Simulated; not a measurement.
A run: Ge with a change (Ge → Se); plane-wave PAW DFT at the r2SCAN level (500 eV), no SOC, earlier PAW set.

Input:

Input:
```yaml
crystal:
  lattice:
    - [4.3152890798, 0, 0]
    - [-2.1576445399, 3.7371499678, 0]
    - [0, 0, 9.4213616101]
  atoms:
    - { symbol: Se, position: [0.6666666667, 0.3333333333, 0.0332541738] }
    - { symbol: Se, position: [0.3333333333, 0.6666666667, 0.9667458262] }
    - { symbol: Se, position: [0.3333333333, 0.6666666667, 0.5332541738] }
    - { symbol: Se, position: [0.6666666667, 0.3333333333, 0.4667458262] }
basis: { ecutwfc: 500, ecutrho_ratio: 4, xc_grid: 4, fft_grid_basis: typed }
kpoints: { mp_grid: { grid: [13, 13, 5] } }
hamiltonian:
  xc: r2scan
  dispersion: none
  pseudopotentials: { paw: { folder: ./paw }, kind: paw }
scf: { occupations: { method: fermi_dirac, width: 0.05 }, convergence: { dr2_threshold: 0.0000000004 } }
output: { forces: true, stress: true }
checkpoint: { write: state.ck, write_every: 1000 }
```

Output (explanatory and most iteration lines left out):

```
Pseudopotential: Se, paw, valence charge 16
Crystal: 4 atoms, lattice volume = 151.937 Å³
Basis set: ecut = 500 eV, 3797 PW (Γ), exchange–correlation on 128×128×288 points (64 copies of the dense FFT grid, shifted against one another)
Bands: 37, of which v1, the nominal top of the filled ones, is band 32 counted from 1 (31 counted from 0)
Symmetry: 24 space group operations
Space group: P63/mmc (ITA 194), of the structure as read, at distance tolerance 5.3e-5 Å
k-points: 63 of 845
Functional: x = r2scan, c = r2scan; τ floored in thin density (d = 2e-4 eV/Å³)
SCF iter   1: F=—  HF=-21911.015115 eV  |F-HF|=—  |Δ(HF+E_count)|=         —  Δρ=2.17e-2  dr2=6.40e-1  dr2_τ=6.24e-3  ethr=1.00e-3  ⟨swp⟩=1.0  Hψ=11616  notcnv=0
SCF iter   2: F=—  HF=-21910.897263 eV  |F-HF|=—  |Δ(HF+E_count)|=   1.18e-1  Δρ=6.41e-3  dr2=6.33e-2  dr2_τ=5.56e-4  ethr=9.99e-4  ⟨swp⟩=2.3  Hψ=3511  notcnv=0
SCF 1 converged in 8 iterations: F = -21910.875794 eV  dr2 = 3.24e-11
SCF converged after 8 iterations
Free energy (F): -21910.875794 eV
Internal energy: -21910.865304 eV  (E = F + TS)
E sigma→0 (E₀):  -21910.870549 eV
Entropy (-TS):   -0.010490 eV (-2.622 meV/atom)
Fermi energy:    3.466989 eV
--- Forces (eV/Å), atoms counted from 1 ---
  atom   1  Se    -0.00000000     0.00000000     0.00040565
  atom   2  Se     0.00000000     0.00000000    -0.00040565
  atom   3  Se     0.00000000    -0.00000000     0.00040565
  atom   4  Se     0.00000000     0.00000000    -0.00040565
--- Stress (GPa, compression-positive) ---
        0.000846       0.000000      -0.000000
        0.000000       0.000846      -0.000000
       -0.000000      -0.000000       0.000248
  P = ⅓ Tr σ = 0.0006 GPa (0.006 kbar)
```

No phonon test of stability was made. The cell was made from hexagonal-diamond (lonsdaleite-type) Ge, not the usual cubic form, by this change: Ge → Se; the result is a hypothetical phase, not in the database extracts checked. On relaxing, the cell kept the space group P63/mmc but stretched markedly along c, and each Se ended with three near neighbours at 2.57 Å, so the fourfold bonding of the parent is lost.
